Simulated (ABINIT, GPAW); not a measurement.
An ABINIT input for a self-consistent single point of SrBrF (P1, 6 atoms in the cell) (DFT, LDA (PW92), plane waves, PAW (JTH v2.0 LDA PAW)):

```
# SrBrF, JTH v2.0 LDA PAW
pp_dirpath "./"
pseudos "Sr.LDA_PW-JTH.xml, Br.LDA_PW-JTH.xml, F.LDA_PW-JTH.xml"
acell 7.9820708696 7.9820708696 13.9491834643
rprim
         1.0000000000    0.0000000000    0.0000000000
         0.0000000000    1.0000000000    0.0000000000
         0.0000000000    0.0000000000    1.0000000000
natom 6
ntypat 3
znucl 38 35 9
typat 1 1 2 2 3 3
xred
         0.9854620000    0.4983890000    0.8102330000
         0.4740060000    0.9935840000    0.1893690000
         0.5065930000    0.9859250000    0.6463490000
         0.0141810000    0.5109880000    0.3538680000
         0.5139670000    0.5047590000    0.9953710000
         0.0057910000    0.0063560000    0.0048110000
ecut 653 eV
pawecutdg 1306 eV
pawxcdev 0
ixc 7
occopt 1
nband 27
kptopt 1
ngkpt 4 4 2
nshiftk 1
shiftk 0 0 0
nstep 50
tolvrs 1.0e-11
diemac 6
prtwf 0
prtden 0
prtvol 1
enunit 2
```

**Question.** Write the same calculation as an input for GPAW.

**Answer.** One input that does it (others would too):

```python
from ase import Atoms
from ase.units import GPa
from gpaw import GPAW, PW, FermiDirac

atoms = Atoms(['Sr', 'Sr', 'Br', 'Br', 'F', 'F'],
              cell=[[4.223930, 0.000000, 0.000000],
                    [0.000000, 4.223930, 0.000000],
                    [0.000000, 0.000000, 7.381590]],
              scaled_positions=[[-0.014538, 0.498389, 0.810233],
                                [0.474006, -0.006416, 0.189369],
                                [0.506593, -0.014075, 0.646349],
                                [0.014181, 0.510988, 0.353868],
                                [0.513967, 0.504759, -0.004629],
                                [0.005791, 0.006356, 0.004811]],
              pbc=True)

calc = GPAW(mode=PW(950),
            xc='LDA',
            kpts={'size': (4, 4, 2), 'gamma': True},
            occupations=FermiDirac(0.0),
            nbands=-6,
            convergence={'density': 1e-05, 'bands': -4},
            symmetry={'symmorphic': False, 'tolerance': 0.0005},
            maxiter=150,
            txt='-')

atoms.calc = calc

energy = atoms.get_potential_energy()
print('Energy (eV):', round(energy, 6))
forces = atoms.get_forces()
print('Forces (eV/Ang):')
print(forces.round(5))
stress = atoms.get_stress()
print('Stress (GPa, Voigt):', (stress / GPa).round(4))
```

Basis, cutoffs, solver keys and any potentials are the target program's own. This input uses DFT LDA (Perdew-Wang 92), plane waves, GPAW PAW datasets LDA (gpaw-data 1.0.1). LDA parametrisations can differ slightly between programs.

The starting cell comes from a database of computed structures (which also holds hypothetical and non-ambient phases and stackings), without a prior relaxation at this level. Its atoms were displaced at random from the sites of space group no. 129.
